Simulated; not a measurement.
Worked energetics: Si(111):H with two OH

System: Si(111):H with two OH, 3 bilayers in a 11.5 x 6.6 Å surface cell, sampled on 1x2x1. Level of theory: PBE-D3(BJ) (plane waves to 420 eV, PAW). The slab states were run without spin polarisation. No Hubbard U. Energies are electronic; tops by NEB or saddle search, between local minima that need not be the lowest, on an unconverged cell and mesh. A partial Hessian shows a single imaginary mode at the top, within the atoms moved.

The reaction: the surface fragment of TiCl4 exchanges a second ligand with a neighbouring O-H group, starting from the surface left by an earlier step (TiCl4 exchanges a ligand with a surface O-H group and HCl forms), after HCl has left.

Total energies of the cell in eV (only differences have meaning):

| state | energy (eV) |
|---|---|
| start | -29952.423 |
| top of the barrier | -29951.667 |
| end | -29952.053 |

Task: Work out the barrier, the reaction energy, the back barrier, the rate at 573 K and the temperature at which it reaches one per second, for an assumed prefactor of 1e13 per second.

Result: Barrier = -29951.667 - (-29952.423) = 0.76 eV. Reaction energy = -29952.053 - (-29952.423) = +0.37 eV. Back barrier = barrier - reaction energy = 0.39 eV.
With an assumed prefactor of 1e13 per second, the rate at 573 K (kT = 0.0494 eV) is 1e13 x exp(-0.76 / 0.0494) = about 10^6.3 per second, and it reaches one per second at T = 0.76 / (8.617e-5 x ln 1e13) = about 290 K. A hydrogen atom moves in this step, so zero-point energy and tunnelling, left out here, usually make it faster, above all at low temperature.
